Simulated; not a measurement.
Take Ni in the fcc (Cu type) structure (space group Fm-3m, No. 225; a = 3.5184 Å; ferromagnetic) as the base.

The other end (x = 1) is Cu in the fcc (Cu type) structure (space group Fm-3m, No. 225): 11.96 Å³/atom, gap zero.

All numbers come from PBE, no SOC.

For the base:

| Property | Result |
|---|---|
| Largest site moment | 0.67 μB |
| Shortest interatomic distance | 2.488 Å |
| Magnetic state | ferromagnetic |

Perturbation: a fraction x = 0.333 of the Ni sites is given to Cu, ordered in a cell of 3 atoms (starting symmetry I4/mmm) and fully relaxed.

Starting cell:

```
CELL_PARAMETERS angstrom
      0.00000    -1.77815    -1.77815
      0.00000    -1.77815     1.77815
     -5.33445     1.77815     0.00000
ATOMIC_POSITIONS crystal
  Cu 0.00000 0.00000 0.00000
  Ni 0.33333 0.33333 0.66667
  Ni 0.66667 0.66667 0.33333
```

Problem. What does the calculation give for the largest site moment after the change?

Solution. The largest site moment decreases by 0.16 μB (0.67 μB → 0.51 μB).

Problem. What does the calculation give for the mixing energy after the change?

Solution. The mixing energy amounts to +0.03 eV/atom (to 0.01 eV only: unlike meshes or grids).

Problem. What does the calculation give for the shortest interatomic distance after the change?

Solution. The shortest interatomic distance shrinks by 0.030 Å to 2.458 Å.

Problem. How does this affect the magnetic state?

Solution. The magnetic state remains ferromagnetic.

The magnetic state is the one reached from the starting moments; the real material's order can differ, and small cells can't hold many antiferromagnetic ones. These are small ordered cells, not random alloys; other orderings at the same x differ. No phonon test of stability was made. Spin-polarised in the final run: CuNi2 and base; the other runs are not.
